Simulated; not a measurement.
Troubleshooting the program: a failed run on a (111) slab of Cr3GeN (cut from a parent of space group no. 113; 20 atoms in the cell). The aim is a self-consistent single point with DFT, PBEsol, plane waves, default PAW files made with PBE.

Cell that was meant: a = 7.5345 Å, b = 6.6482 Å, c = 14.7535 Å, α = 90.00°, β = 90.00°, γ = 55.48°.

Part of the input:

Input:
```yaml
    - { symbol: N, position: [0.273784, 0.452433, 0.444661] }
    - { symbol: N, position: [0.510271, 0.979459, 0.631681] }
    - { symbol: N, position: [0.010271, 0.979459, 0.631681] }
basis:
  ecutwfc: 65.0
kpoints:
  mp_grid:
    grid: [3, 3, 1]
```

Output, abridged:

```
SCF iter   1: F=—  HF=-55005.016279 eV  |F-HF|=—  |Δ(HF+E_count)|=         —  Δρ=7.25e-1 (↑7.25e-1 ↓5.85e-1)  dr2=7.20e3  dr2_m=7.16e1  M=3.586 μB ∫|m|=5.016 μB  β_m=0.30  ethr=3.10e-3  ⟨swp⟩=7.8  Hψ=6411  notcnv=0
Mixer restart at iter 1: flushing history
all-band conjugate gradients solve this SCF's bands
preconditioner: auto → LDOS
   [... lines left out ...]
SCF iter  19: F=—  HF=-50150.012385 eV  |F-HF|=—  |Δ(HF+E_count)|=   6.16e-8  Δρ=3.23e-7 (↑2.90e-7 ↓3.23e-7)  dr2=3.26e-9  dr2_m=2.42e-10  M=-0.000 μB ∫|m|=0.000 μB  β_m=0.84  ethr=7.17e-11  ⟨swp⟩=4.5  Hψ=3075  notcnv=0  defer=201
SCF iter  20: F=-50150.012385 eV  HF=-50150.012385 eV  |F-HF|=2.69e-10  |Δ(HF+E_count)|=  2.18e-11  Δρ=1.11e-7 (↑1.08e-7 ↓1.11e-7)  dr2=2.93e-10  dr2_m=4.63e-11  M=-0.000 μB ∫|m|=0.000 μB  ethr=1.33e-12  ⟨swp⟩=20.1  Hψ=11067  notcnv=0
Error: refused after 20 iterations: one_centre_occupation = 2.31e0 (threshold 2.00e0); read on the Ge atom at site 13 (counted from 0), in its partial waves of l = 0. The loop had accepted its state. The figure is how many electrons the atom's PAW partial-wave expansion lays in one spin orbital inside its sphere. Of a state that the partial waves describe, at an atom whose sphere does not reach far into another's, it is at most what a level can hold: about one, and more with the corrected tetrahedra; the threshold leaves room over one. Most likely the run has filled a ghost state, a level that the dataset's projectors bind and the atom lacks (a dataset that is sound under one [...]
```

What caused this, and what should be changed?

The fault is a basis or grid far too coarse for these potentials. The error of an incomplete plane-wave basis or grid does not cancel at such settings. To fix it, restore the cutoff that the potentials need and check convergence. The run ended without a result after 20 iterations.

An input that runs soundly differs in these lines (not the only fix; some lines may just follow from the change or write a value another way):
```diff
-basis:
-  ecutwfc: 65.0
```

With that input, the run converged in 18 iterations: free energy E − TS (on the zero of these files) -58710.5257 eV; Fermi level (on the code's own zero) 3.86 eV; pressure averaged over the cell with its vacuum -4.21 GPa; largest force (vector length) 1.641 eV/Å; size of the cell's spin moment 19.17 μB (DFT, PBEsol, plane waves, default PAW files made with PBE).

On the sound input: the starting cell comes from a database of published, mostly measured structures (it also holds non-ambient and calculated ones), without a prior relaxation at this level. The slab is cut from that crystal, and its faces are unrelaxed. Its lattice was rescaled in the plane by a random factor within 2.5 % of one. The magnetic order is the one reached from the typed start; others were not searched systematically. The program warned that a starting moment was not kept. The program warned that, by what it read of turns of the moments, another magnetic order lies lower. The two faces of this cut differ, and no dipole correction was used. Forces in this geometry exceed 1 eV/Å.

These are the values that this program gave, and no reference: magnetic slabs can end in a higher state.
